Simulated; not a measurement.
## TiO2 under a change: O → Te

Take TiO2 in the anatase structure (space group I4_1/amd, No. 141; a = 3.770 Å, c = 9.555 Å) as the base.

It is then changed as follows: full substitution O → Te, then cell and atoms are relaxed.

The values are results of DFT with PBEsol, PAW potentials and a 420 eV plane-wave cutoff, without spin-orbit coupling, earlier PAW set, not measurements. Γ-centred 12×12×12 mesh, Fermi–Dirac width 0.05 eV.

```
quantity                             base     changed         shift
-----------------------------  ----------  ----------  ------------
volume per atom                  11.32 Å³    25.92 Å³     +14.60 Å³
density                        3.91 g/cm³  6.47 g/cm³  +2.566 g/cm³
lattice parameter a               3.770 Å     5.424 Å      +1.654 Å
c/a ratio                           2.535       1.949        -0.586
shortest interatomic distance     1.928 Å     2.714 Å      +0.786 Å
band gap                          2.11 eV        zero             –
```

Final structure:

```xyz
6
Lattice="-2.7119 2.7119 5.2861 2.7119 -2.7119 5.2861 2.7119 2.7119 -5.2861" Properties=species:S:1:pos:R:3 pbc="T T T"
Ti     0.0000     0.0000     5.2861
Ti     2.7119     0.0000     2.6431
Te     0.0000     0.0000     2.5347
Te     0.0000     2.7119     5.1777
Te     0.0000     2.7119     0.1084
Te     0.0000     0.0000     8.0376
```

Cost of the whole job for the changed cell (relaxation, final SCF and bands): about 11 core-minutes (a rough figure).

Stability against distortions was not tested. As relaxed here, TiTe2 is a hypothetical phase, not in the database extracts checked. All final runs are without spin polarisation. TiTe2 kept the space group I4_1/amd and sixfold-coordinated Ti on relaxing, but its c/a ratio fell markedly. TiTe2 has a high density of states at the Fermi level and may be magnetic at this level.
